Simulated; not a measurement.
Take KCl in the rock salt structure (space group Fm-3m, No. 225; a = 6.381 Å) as the base.

All numbers come from Kohn–Sham DFT with the PBE functional, run with PAW and 420 eV plane waves, no spin-orbit coupling.

Base values:

| Property | Value |
|---|---|
| Electron mass | 0.45 mₑ (at Γ) |
| Valley order | Γ 5.05 eV; X along ⟨100⟩ 6.56 eV |

The change: cell and atoms relaxed at a pressure of 7.5 GPa.

Q: Estimate the effect on the electron mass.

A: The electron mass goes from 0.45 mₑ (at Γ) to 0.42 mₑ (at Γ).

Q: How does this affect the valley order?

A: The valley order (the lowest conduction-band minima on the path, energy above the VBM, named in the base's zone) goes from Γ 5.05 eV; X along ⟨100⟩ 6.56 eV to Γ 6.01 eV; X along ⟨100⟩ 6.24 eV.

The levels and masses belong to the bands next to the band gap. Load acts through the strain it causes; cell and atoms are relaxed under it. Effective masses come from finite differences of ±0.01 Å⁻¹. Stability against distortions was not tested. The rock salt structure was kept under pressure, though real KCl changes to the CsCl structure well below 7.5 GPa, so the compressed values are for a hypothetical phase.
